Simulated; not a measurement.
# Computed paths: interstitial Cu in wurtzite AlN, charge state +1

Consider interstitial Cu in wurtzite AlN, charge state +1. Method: PBE, PAW (plane waves to 420 eV).

Cell of 72 host sites held at the relaxed PBE lattice; the Γ point alone; Fermi-Dirac width 0.01 eV, spin-restricted; finite-size errors left in. Static, classical nuclei. The charge state is imposed; whether it is stable for some Fermi level was not computed. Sites that were not tried may lie lower. Of the two sites run, the one where the table's hop starts lies 0.07 eV above the other at Γ, but 0.20 eV below it on the denser mesh.

Barriers and site energies in the table: single points on a 2×2×2 k-point mesh shifted by half a step along c at the bands' geometries.

```csv
Route,Start site over the lowest site run (eV),Hop (Å),Forward barrier (eV),Backward barrier (eV),Neighbours at the start,Neighbours at the saddle,Saddle order,"Forward, on the band's own sampling (eV)"
Cu moves alone to another site,0.00,2.51,1.46,1.46,"3 Al at 2.33, 3 Al at 2.35; 3 N at 1.97 Å",3 Al at 2.08; 3 N at 1.98 Å,"not checked, on a symmetry element",1.49
```

Paths come from climbing-image nudged elastic band runs.  A band can be held on a symmetry element, so unchecked saddle points there may be too high. A further band (several atoms move together, Cu the farthest, 2.48 Å) gave 0.28 eV forward at Γ but 0.12 eV on the denser mesh, but a shoulder points to a second hump between its images, so it is not taken as a result. A further band (Cu moves alone to another site, 3.13 Å) gave 0.21 eV forward at Γ but 0.31 eV on the denser mesh, but the program raised a warning about an end point of the band, so it is not taken as a result.

The whole set of runs took roughly 0.9 core-hours.
